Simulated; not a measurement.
**(MgS)9/(ZnS)7 zinc blende (001) superlattice on Si (MgS held in this type, which need not be the stable form)**

A (001) superlattice of 9 double layers of MgS and 7 of ZnS (both in the zinc blende type), in-plane lattice that of Si; the cell holds Mg9S16Zn7 (MgS held in this type, which need not be the stable form). Offsets are the edge of ZnS less that of MgS.

Values marked by level come from PBE (plane waves to 420 eV, PAW); r2SCAN (plane waves to 500 eV, PAW); HSE06 (plane waves to 420 eV, PAW). Geometries and values that name no level are of the first. Scalar-relativistic, without spin–orbit coupling; PBE gaps are too small against experiment. Its k-point mesh 6×6×1, Fermi–Dirac width 0.01 eV. HSE06 ran on meshes of its own (5×5×4); its edges and gaps are taken over the mesh and over extra points off it, mostly where PBE has its edges.

| Item | Value |
|---|---|
| period | 45.86 Å |
| in-plane lattice vector | 3.869 Å |
| strain of bulk MgS held on this lattice, in plane and along the normal | -3.98 %, then +5.03 % |
| strain of bulk ZnS held on this lattice, in plane and along the normal | +0.52 %, then -0.60 % |
| PBE gap of the superlattice over the mesh and listed points off it | 2.25 eV |
| r2SCAN gap of the superlattice over the mesh and listed points off it | 2.80 eV |
| valence offset, ZnS less MgS (PBE) | +0.87 eV |
| valence offset, ZnS less MgS (HSE06 edges on the PBE line-up) | +0.87 eV |

```
CELL_PARAMETERS angstrom
      3.86904     0.00000     0.00000
      0.00000     3.86904     0.00000
      0.00000     0.00000    45.86450
ATOMIC_POSITIONS crystal
  Mg 0.00000 0.00000 0.99750
  S  0.50000 0.00000 0.03010
  Mg 0.50000 0.50000 0.06270
  S  0.00000 0.50000 0.09530
  Mg 0.00000 0.00000 0.12789
  S  0.50000 0.00000 0.16047
  Mg 0.50000 0.50000 0.19305
  S  0.00000 0.50000 0.22562
  Mg 0.00000 0.00000 0.25819
  S  0.50000 0.00000 0.29076
  Mg 0.50000 0.50000 0.32334
  S  0.00000 0.50000 0.35591
  Mg 0.00000 0.00000 0.38850
  S  0.50000 0.00000 0.42108
  Mg 0.50000 0.50000 0.45368
  S  0.00000 0.50000 0.48628
  Mg 0.00000 0.00000 0.51888
  S  0.50000 0.00000 0.55143
  Zn 0.50000 0.50000 0.58100
  S  0.00000 0.50000 0.61053
  Zn 0.00000 0.00000 0.64004
  S  0.50000 0.00000 0.66957
  Zn 0.50000 0.50000 0.69911
  S  0.00000 0.50000 0.72865
  Zn 0.00000 0.00000 0.75819
  S  0.50000 0.00000 0.78773
  Zn 0.50000 0.50000 0.81727
  S  0.00000 0.50000 0.84681
  Zn 0.00000 0.00000 0.87634
  S  0.50000 0.00000 0.90585
  Zn 0.50000 0.50000 0.93539
  S  0.00000 0.50000 0.96495
```
